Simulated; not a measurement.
The parent structure is KTaO3 in the cubic perovskite structure (space group Pm-3m, No. 221; a = 3.990 Å). Axes: x, y, z lie along the cube axes.

The values are results of an electronic-structure code, r2SCAN, PAW, cutoff 500 eV, no spin-orbit coupling, not measurements.

Strains are applied to the cell and any free atomic positions relax; under biaxial strain the out-of-plane vector relaxes too.

One change was made to it. Results:

| quantity | base | after |
|---|---|---|
| smallest direct gap | 3.27 eV | 3.01 eV |
| pressure (mean of the normal stresses, compression positive) | 0.01 GPa | 0.14 GPa |
| band gap | 2.63 eV | 2.49 eV |
| energy relative to the base (free energy F) | 0 meV/atom | +13 meV/atom |

**Question.** What was done to the base?
A. tensor shear ε_xz = +0.80 %
B. biaxial strain −1.65 %, plane normal [001], relaxed out of plane
C. tensor shear ε_yz = +2.79 %
D. biaxial strain −0.97 %, plane normal [001], relaxed out of plane
E. uniaxial strain ε_yy = +4.86 %

**Answer.** C, tensor shear ε_yz = +2.79 %. For comparison, the band gap in the other runs: biaxial strain −1.65 %, plane normal [001], relaxed out of plane gives 2.67 eV; uniaxial strain ε_yy = +4.86 % gives 2.44 eV; tensor shear ε_xz = +0.80 % gives 2.60 eV; biaxial strain −0.97 %, plane normal [001], relaxed out of plane gives 2.65 eV.

With Ta present, leaving out spin-orbit coupling can change the band edges. The strained cells kept their inversion symmetry, so the atoms could not move off centre into a polar state, and no phonon test of stability was made.
